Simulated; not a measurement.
Starting structure for the (112) surface of TiAl3 in its 1x1 cell (cut with top plane 3 Al + Ti, bottom plane 3 Al + Ti), outermost plane spacing 2.30 Å in the ideal cut.

```
CELL_PARAMETERS angstrom
      5.09608     0.00000     0.00000
      0.00000     5.43933     0.00000
      0.00000     0.00000    27.50000
ATOMIC_POSITIONS crystal
  Al 0.28481 0.00000 0.29091
  Al 0.78481 0.75000 0.29091
  Al 0.78481 0.25000 0.29091
  Ti 0.28481 0.50000 0.29091
  Al 0.56962 0.50000 0.37455
  Al 0.06962 0.25000 0.37455
  Al 0.06962 0.75000 0.37455
  Ti 0.56962 0.00000 0.37455
  Al 0.85444 0.00000 0.45818
  Al 0.35444 0.75000 0.45818
  Al 0.35444 0.25000 0.45818
  Ti 0.85444 0.50000 0.45818
  Al 0.13925 0.50000 0.54182
  Al 0.63925 0.25000 0.54182
  Al 0.63925 0.75000 0.54182
  Ti 0.13925 0.00000 0.54182
  Al 0.42406 0.00000 0.62545
  Al 0.92406 0.75000 0.62545
  Al 0.92406 0.25000 0.62545
  Ti 0.42406 0.50000 0.62545
  Al 0.70887 0.50000 0.70909
  Al 0.20887 0.25000 0.70909
  Al 0.20887 0.75000 0.70909
  Ti 0.70887 0.00000 0.70909
```

Calculation: PBE (plane waves to 420 eV, PAW).

Model: 24-atom slab, Al18Ti6, 11.5 Å thick at the start, 8x7x1 mesh, Fermi-Dirac 0.1 eV, dipole correction, all atoms relaxed; symmetry of the start imposed; no spin, no spin-orbit, no U.

Question: Which atoms move most when this structure relaxes, how far, and what energy is gained?

Answer: the energy falls by 0.21 eV. Moves over a fifth of the largest (Å, atoms counted from 1):

```tsv
atom	Δx	Δy	Δz
Al1	-0.13	0.00	-0.12
Al21	0.13	0.00	0.12
Ti4	0.01	0.00	0.09
Ti24	-0.01	0.00	-0.09
Al2	-0.04	-0.04	-0.01
Al3	-0.04	0.04	-0.01
Ti8	-0.01	0.00	-0.05
Ti20	0.01	0.00	0.05
Al22	0.04	-0.04	0.01
Al23	0.04	0.04	0.01
Al5	0.02	0.00	0.03
Al17	-0.02	0.00	-0.03
```

Path of the relaxation:

```csv
step,E − E_final (eV),largest force component (eV/Å)
1,0.207,0.511
2,0.039,0.461
3,0.001,0.029
4,0.000,0.012
```
